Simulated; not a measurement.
GaSb/InP zinc blende (001) superlattice Ga7In5P6Sb6 on InP, with like interfaces

A (001) superlattice of 6 double layers of GaSb and 6 of InP (both in the zinc blende type), in-plane lattice that of InP; the first cation plane of InP is replaced by that of GaSb, so both interfaces are alike; the cell holds Ga7Sb6P6In5.

The numbers are results of PBE (plane waves to 420 eV, PAW), not measurements. Scalar-relativistic, without spin–orbit coupling; with elements this heavy it can move edges by tenths of an eV. Its k-point mesh 7×7×1, Fermi–Dirac width 0.01 eV.

period: 36.75 Å
in-plane lattice vector: 4.215 Å
strain of bulk GaSb held on this lattice, in plane and along the normal: -4.09 %, then +3.34 %
PBE gap of the superlattice over the mesh and listed points off it: under 0.05 eV, a closing that PBE's small gaps can cause

```yaml
crystal:
  lattice:
    - [4.21475, 0.00000, 0.00000]
    - [0.00000, 4.21475, 0.00000]
    - [0.00000, 0.00000, 36.75058]
  atoms:
    - { symbol: Ga, position: [0.00000, 0.00000, 0.99614] }
    - { symbol: Sb, position: [0.50000, 0.00000, 0.03996] }
    - { symbol: Ga, position: [0.50000, 0.50000, 0.08340] }
    - { symbol: Sb, position: [0.00000, 0.50000, 0.12714] }
    - { symbol: Ga, position: [0.00000, 0.00000, 0.17077] }
    - { symbol: Sb, position: [0.50000, 0.00000, 0.21449] }
    - { symbol: Ga, position: [0.50000, 0.50000, 0.25817] }
    - { symbol: Sb, position: [0.00000, 0.50000, 0.30185] }
    - { symbol: Ga, position: [0.00000, 0.00000, 0.34557] }
    - { symbol: Sb, position: [0.50000, 0.00000, 0.38920] }
    - { symbol: Ga, position: [0.50000, 0.50000, 0.43293] }
    - { symbol: Sb, position: [0.00000, 0.50000, 0.47638] }
    - { symbol: Ga, position: [0.00000, 0.00000, 0.52019] }
    - { symbol: P, position: [0.50000, 0.00000, 0.55498] }
    - { symbol: In, position: [0.50000, 0.50000, 0.59602] }
    - { symbol: P, position: [0.00000, 0.50000, 0.63651] }
    - { symbol: In, position: [0.00000, 0.00000, 0.67710] }
    - { symbol: P, position: [0.50000, 0.00000, 0.71762] }
    - { symbol: In, position: [0.50000, 0.50000, 0.75817] }
    - { symbol: P, position: [0.00000, 0.50000, 0.79872] }
    - { symbol: In, position: [0.00000, 0.00000, 0.83924] }
    - { symbol: P, position: [0.50000, 0.00000, 0.87983] }
    - { symbol: In, position: [0.50000, 0.50000, 0.92032] }
    - { symbol: P, position: [0.00000, 0.50000, 0.96136] }
```
